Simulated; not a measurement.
Consider CuNi3N in the anti-perovskite structure (space group Pm-3m, No. 221; a = 3.684 Å; non-magnetic; a cell from a computed database, its experimental status unchecked).

All numbers come from PBEsol, PAW, 420 eV (spin-orbit coupling left out).

One change was made to it. Results:

The shortest interatomic distance falls by 0.0146 bohr to 3.467 bohr; the band gap is still zero.

### Question
Name the change that was made.
(A) pressure 3 GPa
(B) pressure 10 GPa
(C) pressure −1 GPa
(D) pressure −2 GPa
(E) pressure 7.5 GPa

### Answer
A, pressure 3 GPa. For comparison, the shortest interatomic distance in the other runs: pressure −1 GPa gives 3.486 bohr; pressure 7.5 GPa gives 3.446 bohr; pressure −2 GPa gives 3.491 bohr; pressure 10 GPa gives 3.436 bohr.

Load acts through the strain it causes; cell and atoms are relaxed under it. Whether these cells are dynamically stable was not tested. No other phases were tried under pressure. Starting moments died away, wholly or in part, for the base; another magnetic solution may exist. The final runs are not spin-polarised.
